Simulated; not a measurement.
Seebeck coefficient (μV/K, mean over directions) of p-type KF (Fm-3m) against carrier density, PBEsol, rigid bands. Computed gap 6.15 eV; densities at which minority carriers matter at this gap, or further valleys turn the trend, are left out. Conductivity mass 5.0 mₑ (harmonic mean over directions), N_v = 2.3e21 cm⁻³ at 300 K.

```tsv
hole density	300 K	500 K
1e16 cm⁻³	1299	1353
1e17 cm⁻³	1101	1155
1e18 cm⁻³	902	[?]
3e18 cm⁻³	[?]	862
1e19 cm⁻³	704	758
3e19 cm⁻³	609	663
1e20 cm⁻³	506	559
3e20 cm⁻³	412	465
1e21 cm⁻³	[?]	362
```

What belongs in the gaps?


- 1e18 cm⁻³, 500 K: 956
- 3e18 cm⁻³, 300 K: 808
- 1e21 cm⁻³, 300 K: 312

Rigid bands with a gap fixed in temperature, one relaxation time for all states, no polarons or phonon drag, and whether or not such doping can be reached. Spin-orbit coupling is left out; where it splits the top of the valence band, N_v and the p-type Seebeck coefficient come out somewhat high without it.
